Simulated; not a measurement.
A set of cells, compared by their band gap.

Cell A: SiC (Pm-3n), 12 atoms in the cell; this is a structure built by hand that this text hasn't matched to a measured one, k-point mesh 6×6×6 on the run's own vectors.
```xyz
12
Lattice="5.3571 0.0000 0.0000 0.0000 5.3571 0.0000 0.0000 0.0000 5.3571" Properties=species:S:1:pos:R:3 pbc="T T T"
C      1.3393     0.0000     2.6785
C      4.0178     0.0000     2.6785
C      2.6785     1.3393     0.0000
C      2.6785     4.0178     0.0000
C      0.0000     2.6785     1.3393
C      0.0000     2.6785     4.0178
Si     0.0000     1.3393     2.6785
Si     0.0000     4.0178     2.6785
Si     1.3393     2.6785     0.0000
Si     4.0178     2.6785     0.0000
Si     2.6785     0.0000     4.0178
Si     2.6785     0.0000     1.3393
```

Cell B: SiC (Fm-3c), 48 atoms in the cell; this is a structure built by hand that this text hasn't matched to a measured one, k-point mesh 4×4×4 on the run's own vectors.
```yaml
crystal:
  lattice:
    - [10.17199, 0.00000, 0.00000]
    - [5.08600, 8.80920, 0.00000]
    - [5.08600, 2.93640, 8.30540]
  atoms:
    - { symbol: C, position: [0.28120, 0.91532, 0.08468] }
    - { symbol: C, position: [0.78120, 0.41532, 0.21880] }
    - { symbol: Si, position: [0.40676, 0.77760, 0.22240] }
    - { symbol: Si, position: [0.90676, 0.27760, 0.09324] }
    - { symbol: C, position: [0.71880, 0.08468, 0.91532] }
    - { symbol: Si, position: [0.09324, 0.72240, 0.90676] }
    - { symbol: Si, position: [0.59324, 0.22240, 0.77760] }
    - { symbol: C, position: [0.21880, 0.58468, 0.78120] }
    - { symbol: C, position: [0.08468, 0.28120, 0.91532] }
    - { symbol: C, position: [0.21880, 0.78120, 0.41532] }
    - { symbol: Si, position: [0.22240, 0.40676, 0.77760] }
    - { symbol: Si, position: [0.09324, 0.90676, 0.27760] }
    - { symbol: C, position: [0.91532, 0.71880, 0.08468] }
    - { symbol: Si, position: [0.90676, 0.09324, 0.72240] }
    - { symbol: Si, position: [0.77760, 0.59324, 0.22240] }
    - { symbol: C, position: [0.78120, 0.21880, 0.58468] }
    - { symbol: Si, position: [0.27760, 0.09324, 0.90676] }
    - { symbol: C, position: [0.91532, 0.08468, 0.28120] }
    - { symbol: C, position: [0.41532, 0.21880, 0.78120] }
    - { symbol: Si, position: [0.77760, 0.22240, 0.40676] }
    - { symbol: Si, position: [0.72240, 0.90676, 0.09324] }
    - { symbol: Si, position: [0.22240, 0.77760, 0.59324] }
    - { symbol: C, position: [0.58468, 0.78120, 0.21880] }
    - { symbol: C, position: [0.08468, 0.91532, 0.71880] }
    - { symbol: Si, position: [0.77760, 0.40676, 0.59324] }
    - { symbol: Si, position: [0.27760, 0.90676, 0.72240] }
    - { symbol: C, position: [0.91532, 0.28120, 0.71880] }
    - { symbol: C, position: [0.41532, 0.78120, 0.58468] }
    - { symbol: Si, position: [0.22240, 0.59324, 0.40676] }
    - { symbol: C, position: [0.58468, 0.21880, 0.41532] }
    - { symbol: C, position: [0.08468, 0.71880, 0.28120] }
    - { symbol: Si, position: [0.72240, 0.09324, 0.27760] }
    - { symbol: Si, position: [0.59324, 0.77760, 0.40676] }
    - { symbol: Si, position: [0.72240, 0.27760, 0.90676] }
    - { symbol: C, position: [0.71880, 0.91532, 0.28120] }
    - { symbol: C, position: [0.58468, 0.41532, 0.78120] }
    - { symbol: Si, position: [0.40676, 0.22240, 0.59324] }
    - { symbol: C, position: [0.41532, 0.58468, 0.21880] }
    - { symbol: C, position: [0.28120, 0.08468, 0.71880] }
    - { symbol: Si, position: [0.27760, 0.72240, 0.09324] }
    - { symbol: C, position: [0.78120, 0.58468, 0.41532] }
    - { symbol: Si, position: [0.40676, 0.59324, 0.77760] }
    - { symbol: Si, position: [0.90676, 0.72240, 0.27760] }
    - { symbol: C, position: [0.28120, 0.71880, 0.91532] }
    - { symbol: C, position: [0.21880, 0.41532, 0.58468] }
    - { symbol: C, position: [0.71880, 0.28120, 0.08468] }
    - { symbol: Si, position: [0.09324, 0.27760, 0.72240] }
    - { symbol: Si, position: [0.59324, 0.40676, 0.22240] }
```

Cell C: SiC (Fd-3), 48 atoms in the cell; this is a structure built by hand that this text hasn't matched to a measured one, k-point mesh 4×4×4 on the run's own vectors.
```
CELL_PARAMETERS angstrom
     10.58716     0.00000     0.00000
      5.29358     9.16875     0.00000
      5.29358     3.05625     8.64438
ATOMIC_POSITIONS crystal
  C  0.38878 0.04573 0.84737
  C  0.84737 0.38878 0.04573
  C  0.04573 0.84737 0.38878
  Si 0.96625 0.60718 0.14122
  Si 0.60718 0.14122 0.96625
  Si 0.14122 0.96625 0.60718
  C  0.04573 0.38878 0.21812
  C  0.38878 0.84737 0.21812
  C  0.84737 0.04573 0.21812
  Si 0.14122 0.78535 0.96625
  Si 0.96625 0.78535 0.60718
  Si 0.60718 0.78535 0.14122
  C  0.21812 0.84737 0.04573
  C  0.21812 0.04573 0.38878
  C  0.21812 0.38878 0.84737
  Si 0.60718 0.96625 0.78535
  Si 0.14122 0.60718 0.78535
  Si 0.96625 0.14122 0.78535
  C  0.84737 0.21812 0.38878
  C  0.04573 0.21812 0.84737
  C  0.38878 0.21812 0.04573
  Si 0.78535 0.14122 0.60718
  Si 0.78535 0.96625 0.14122
  Si 0.78535 0.60718 0.96625
  C  0.15263 0.78188 0.61122
  C  0.61122 0.15263 0.78188
  C  0.78188 0.61122 0.15263
  Si 0.21465 0.85878 0.39282
  Si 0.85878 0.39282 0.21465
  Si 0.39282 0.21465 0.85878
  C  0.61122 0.95427 0.15263
  C  0.78188 0.95427 0.61122
  C  0.15263 0.95427 0.78188
  Si 0.85878 0.21465 0.03375
  Si 0.39282 0.85878 0.03375
  Si 0.21465 0.39282 0.03375
  C  0.78188 0.15263 0.95427
  C  0.15263 0.61122 0.95427
  C  0.61122 0.78188 0.95427
  Si 0.03375 0.39282 0.85878
  Si 0.03375 0.21465 0.39282
  Si 0.03375 0.85878 0.21465
  C  0.95427 0.61122 0.78188
  C  0.95427 0.78188 0.15263
  C  0.95427 0.15263 0.61122
  Si 0.39282 0.03375 0.21465
  Si 0.21465 0.03375 0.85878
  Si 0.85878 0.03375 0.39282
```

Computed with an electronic-structure code (plane waves, PAW), the program's default PAW set, cutoff 420 eV, 500 eV for r2SCAN. The structures are at rest with PBE; other levels are single points on them. HSE06 runs on coarser k-point meshes, its gaps mended by the PBE difference between the two meshes. Neutral cells; Fermi-Dirac smearing of at most 0.05 eV in the solids, energies taken to zero width. The lattices are those relaxed with PBE, so at other levels the solids can be strained, which adds to the spread. Larger cells are relaxed from a start prepared with the learned potential CHGNet, on a coarser mesh till forces fall under 0.03 eV/Å, which some starts already meet. No structure search was made; lower ones may exist. A dispersion term ran beside these levels; it doesn't touch the electrons. Gaps are highest filled to lowest empty Kohn-Sham level on the run's k-point mesh, states of defects and surfaces included; edges off the mesh make the true gap smaller, and under 0.08 eV counts as none.

Problem. Predict the band gap (eV) of each cell with r2SCAN.

Solution. 
```tsv
cell	r2SCAN
A	2.12 (indirect)
B	2.35
C	2.50
```

With r2SCAN the value is lowest for A and highest for C.

Problem. Does the picture change with the functional?

Solution. 
| cell | PBE | HSE06 |
|---|---|---|
| A | 1.90 (indirect) | 2.86 |
| B | 2.12 | 3.01 |
| C | 2.21 | 3.15 |

With PBE the value is lowest for A and highest for C. With HSE06 the value is lowest for A and highest for C.

The program is a quantum-chemistry and plane-wave code.
